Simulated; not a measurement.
Ti3Al (P6_3/mmc), PBEsol, DFPT electron-phonon coupling, linearised Boltzmann equation run with an electronic-structure code. Phonon-limited resistivity 29.6 μΩ·cm at 300 K along z (a = (5.69, 0.00, 0.00) Å; b = (-2.84, 4.92, 0.00) Å; c = (0.00, 0.00, 4.61) Å), 38.9 μΩ·cm at 400 K, Drude plasma energy 2.86 eV.

Q: What is the classical skin depth at 10 GHz (nonmagnetic, μ₀ = 1.257×10⁻⁶ H/m)?

A: δ = √(ρ/(π f μ₀)) = 2740 nm.

Q: What temperature coefficient of resistance follows, and how does it compare with 1/T?

A: (ρ₄₀₀ − ρ₃₀₀)/(100 K × ρ₃₀₀) = 3.14×10⁻³ K⁻¹, against 1/T = 3.33×10⁻³ K⁻¹ for a resistivity proportional to T. The two agree within what the electron mesh leaves open, so the small difference shows no real departure from proportionality. Impurities would add a constant and lower it.

Q: What Drude relaxation time do resistivity and plasma energy imply?

A: ω_p = 4.35e15 s⁻¹, so τ = 1/(ε₀ ω_p² ρ) = 20.2 fs, a damping ħ/τ of 32.6 meV.

A metal at this level (no band gap). Only scattering by harmonic phonons is included (no impurities, grain boundaries, electron-electron scattering or thermal expansion). Spin-orbit coupling is left out. Values near or above 100 μΩ·cm, or paths under about 2 nm, lie near resistivity saturation, where the Boltzmann equation overshoots. Halving the electron mesh (16x16x20) moves the resistivity by up to 4 % at 300 K and 5 % at 400 K. Smearing 0.20 eV; phonons on a 3x3x3 q mesh, which this run doesn't test.
